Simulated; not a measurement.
Length of the bonds of metal (Å) in related cells

A. NaCl (rock salt, Fm-3m)
B. MgO (rock salt, Fm-3m)

Computed with an electronic-structure code (plane waves, PAW), its PAW set soft_1. Each column's cells are at rest at that level. Cells are local rest points, mostly with their start's symmetry. Atoms count as bonded under 1.18 times the sum of their covalent radii (1.35 for H and a metal); two metal atoms count in their first shell alone, and not where both have two or more other neighbours (but for close pairs of Ga, In, Hg or Tl). Mean, with the range where bonds differ.

```tsv
system	PBE	r2SCAN (own geometry)
A	2.846	2.803
B	2.127	2.104
```

With PBE the value of A exceeds that of B by 0.719 Å. With r2SCAN (own geometry) the value of A exceeds that of B by 0.699 Å.

The program is a quantum-chemistry and plane-wave code.
